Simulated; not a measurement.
tetragonal HfO2 (1 1 0) on alpha cristobalite (0 0 1), 1 Ca on Hf sites and one O taken out at each interface, 2 anions of the cut taken off so that formal charges cancel (film strained to the substrate, faces as cut)

A periodic stack without vacuum, tetragonal HfO2 (1 1 0) on alpha cristobalite (0 0 1), 1 Ca on Hf sites and one O taken out at each interface, 2 anions of the cut taken off so that formal charges cancel (film strained to the substrate, faces as cut): substrate slab Si8O14, film Ca2Hf6O16, surface cells [[0, 1], [-1, 0]] and [[0, -1], [1, 0]], film strained by -3.4 and -0.3 %, faces Si/Si and O/O as cut (like faces can put a slab off its formula).

The start was prepared with a machine-learned potential, and the result is one local minimum, with the in-plane cell held and forces under 0.04 eV/Å; the film can end far from its bulk form.

All values below come from PBE (plane waves to 420 eV, PAW). Spin–orbit coupling is left out; the runs are not spin-polarised; PBE gaps are too small against experiment. Its k-point mesh 5×5×1, Fermi–Dirac width 0.05 eV.

- interface area = 25.8 Å²
- period = 25.11 Å
- gaps between the outermost planes at the two interfaces = 0.90 and 0.83 Å
- O–Si contacts across the interfaces within 1.22 times the sum of covalent radii = 4, mean 1.63 Å
- Ca–Si contacts across the interfaces within 1.22 times the sum of covalent radii = 3, mean 3.30 Å
- Hf–Si contacts across the interfaces within 1.22 times the sum of covalent radii = 2, mean 3.13 Å
- Ca–O contacts across the interfaces within 1.22 times the sum of covalent radii = 1, mean 2.90 Å

```xyz
46
Lattice="5.0824 -0.0048 -0.0937 -0.0009 5.0768 -0.2668 2.0806 -3.9022 25.3156" Properties=species:S:1:pos:R:3 pbc="T T T"
Si     1.7480    -0.0893     4.0343
Si     4.4591     2.4314     0.2295
Si     4.2901    -0.0166     2.1627
Si     1.8111     2.5498     5.7298
O      1.3575     1.2001     4.9459
O      2.9758     0.3225     3.0539
O      4.7855     1.3497     1.4204
O      5.5141    -0.5493     3.0950
O      2.2165    -1.3423     4.9588
O      3.8907    -1.1897     1.0810
Si     6.9696     0.5091    11.2394
Si     4.4009     2.6603     7.5146
Si     4.4384     0.2220     9.4795
Si     1.6774     3.1617    12.9838
O      1.4226     1.9806    11.8748
O      3.1879     0.7223    10.3861
O      4.8566     1.4184     8.4613
O      5.7243    -0.1393    10.4141
O      5.6474     3.0569     6.5489
O      2.2931    -0.5365    12.5382
O      3.1049     2.2007     6.6497
O      3.9982    -1.1159     8.6706
Ca     3.8271    -0.1418    15.0654
Hf     1.2864     2.8167    15.7491
O      5.4736    -1.5023    14.0633
O      2.7023     2.6263    14.1449
Hf     1.0080     0.4609    17.8885
Hf     3.5575    -1.8211    18.3914
O      2.4918     1.8129    17.1487
O      2.4373    -0.7541    16.7930
O      5.3263     1.1705    15.9429
O      4.9660    -1.1605    16.9417
Hf     3.6261     0.6390    20.8891
Hf     1.0503    -1.7117    20.6770
O      5.2758     2.1448    18.7099
O      4.8475    -0.4075    19.4965
O      2.7740     2.2367    19.8971
O      2.3000    -0.4071    19.3477
Ca     6.2493     0.7801    23.3553
Hf     3.8651    -1.7866    23.1805
O      2.4805    -0.8163    21.9387
O      5.1909     2.0142    21.5315
O      5.0127    -0.5235    22.0751
O      5.4176    -2.1402    24.5734
O      3.0223     1.5492    22.7328
O      2.7447    -1.0377    24.7593
```
